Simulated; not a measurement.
Take C in the diamond structure (space group Fd-3m, No. 227) as the base.

```yaml
crystal:
  lattice:
    - [0.00000, 1.78579, 1.78579]
    - [1.78579, 0.00000, 1.78579]
    - [1.78579, 1.78579, 0.00000]
  atoms:
    - { symbol: C, position: [0.00000, 0.00000, 0.00000] }
    - { symbol: C, position: [0.25000, 0.25000, 0.25000] }
```

All numbers come from PBE, spin-orbit coupling left out.

Strains are applied to the cell and any free atomic positions relax.

One change was made to it. Results:

```tsv
quantity	base	after
energy relative to the base (free energy F)	0 meV/atom	+1.7 meV/atom
band gap	4.13 eV	4.09 eV
```

**Question.** What was done to the base?
A. isotropic strain +2.00 %
B. isotropic strain +0.50 %
C. isotropic strain −3.00 %

**Answer.** B, isotropic strain +0.50 %. For comparison, the band gap in the other runs: isotropic strain +2.00 % gives 4.00 eV; isotropic strain −3.00 % gives 4.34 eV.

Stability against distortions was not tested.
